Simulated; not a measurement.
Surface: C(111) 1x1 surface, 12 top atoms, 3 bilayers, bottom bilayer H-capped and fixed, every top atom capped by H; cell 7.5 x 8.7 Å; about 5 Å thick over the host's atoms, 36 atoms held. The numbers are results of PBE-D3(BJ) (plane waves to 420 eV, PAW), not measurements. k mesh 2 x 1 x 1. The slab states were run without spin polarisation. Results hold for this slab, coverage and mesh. No zero-point or entropy terms are included. Each state was relaxed from one prepared geometry.

One SiF2 a cell is brought to C(111):H. Relaxed result near the molecule:

```csv
atom,x (Å),y (Å),z (Å)
H(30),0.000,4.340,7.815
H(31),1.259,6.534,7.819
H(62),2.519,4.354,7.818
H(94),-2.519,4.355,7.819
H(95),-1.259,6.534,7.819
Si(d0),0.009,4.144,10.118
F(d1),-1.261,5.158,10.198
F(d2),1.241,5.204,10.197
```

Q: What is the adsorption energy against the free SiF2 and the slab before, and how much of it is dispersion?

A: -0.32 eV (negative: bound); the D3 term gives -0.29 eV of it. Its closest contacts to the rest of the cell: Si(d0)...H(30) 2.31 Å, F(d2)...H(31) 2.72 Å, F(d1)...H(95) 2.75 Å.
